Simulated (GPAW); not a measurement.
GPAW on MoSe2 (P6_3/mmc, 6 atoms in the cell)

The first run did not converge. Several remedies were tried. Method: DFT PBE, plane waves, GPAW PAW datasets PBE (gpaw-data 1.0.1).

This input was run:

```python
from ase import Atoms
from ase.units import GPa
from gpaw import GPAW

atoms = Atoms(['Mo', 'Mo', 'Se', 'Se', 'Se', 'Se'],
              cell=[[3.348990, 0.000000, 0.000000],
                    [-1.674495, 2.900310, 0.000000],
                    [0.000000, 0.000000, 13.992748]],
              scaled_positions=[[0.000000, 0.000000, 0.250000],
                                [0.000000, 0.000000, 0.750000],
                                [0.333333, 0.666667, 0.368950],
                                [0.666667, 0.333333, 0.631050],
                                [0.666667, 0.333333, 0.868950],
                                [0.333333, 0.666667, 0.131050]],
              pbc=True)

calc = GPAW(mode={'name': 'pw', 'ecut': 550},
            xc='PBE',
            kpts={'size': (7, 7, 2), 'gamma': True},
            occupations={'name': 'fixed-uniform'},
            nbands=-4,
            convergence={'density': 1e-05, 'bands': -2},
            symmetry={'symmorphic': False, 'tolerance': 0.0005},
            maxiter=150,
            txt='-')

atoms.calc = calc

energy = atoms.get_potential_energy()
print('Energy (eV):', round(energy, 6))
forces = atoms.get_forces()
print('Forces (eV/Ang):')
print(forces.round(5))
stress = atoms.get_stress()
print('Stress (GPa, Voigt):', (stress / GPa).round(4))
```

The program printed (abridged):

```
     iter     time        total  log10-change:
                         energy   eigst   dens
iter:   1 --:--:--   -42.862796   +0.37
iter:   2 --:--:--   -42.121660   -0.62  -1.14
iter:   3 --:--:--   -40.944042   -0.52  -1.19
iter:   4 --:--:--   -40.808521   -0.62  -1.31
iter:   5 --:--:--   -40.816697   -0.75  -1.42
iter:   6 --:--:--   -41.985343   -0.27  -1.61
iter:   7 --:--:--   -41.007176   -1.58  -1.40
iter:   8 --:--:--   -40.542986   -1.00  -1.57
iter:   9 --:--:--   -40.569327   -1.77  -2.28
iter:  10 --:--:--   -40.580618   -2.86  -2.57
iter:  11 --:--:--   -40.578250c  -3.16  -2.46
iter:  12 --:--:--   -40.573993c  -2.43  -2.53
iter:  13 --:--:--   -40.574952c  -3.06  -3.18
iter:  14 --:--:--   -40.578304c  -2.96  -2.98
   [... lines left out ...]
iter: 148 --:--:--   -40.574270c  -6.41  -14.65c
iter: 149 --:--:--   -40.574270c  -6.42  -14.66c
iter: 150 --:--:--   -40.574270c  -6.46  -14.82c

Did not converge!

Here are some tips:

1) Make sure the geometry and spin-state is physically sound.
2) Use less aggressive density mixing.
3) Solve the eigenvalue problem more accurately at each scf-step.
4) Use a smoother distribution function for the occupation numbers.
5) Try adding more empty states.
6) Use enough k-points.
7) Don't let your structure optimization algorithm take too large steps.
8) Solve the Poisson equation more accurately.
9) Better initial guess for the wave functions.

See details here:

    https://gpaw.readthedocs.io/documentation/convergence.html
Traceback (most recent call last):
   [... frames left out ...]
gpaw.KohnShamConvergenceError: Did not converge!  See text output for help.
```

Which changes of the SCF settings fix it?

This is not unique; one that fits is Convergence came with: eigensolver: default → {name: davidson, niter: 5}.

```tsv
change	ending	iterations	energy (eV/atom)	net moment (μB/atom)
mixer.backend: default → fft	not converged	150	–	–
mixer.beta: default → 0.05; mixer.weight: default → 20	not converged	150	–	–
eigensolver: default → {name: davidson, niter: 1}	not converged	150	–	–
eigensolver: default → {name: davidson, niter: 5}	converged	46	-6.7624	–
```

The starting cell comes from a database of computed structures (which also holds hypothetical and non-ambient phases and stackings), without a prior relaxation at this level. Its lattice was rescaled by a random factor within 2.5 % of one.
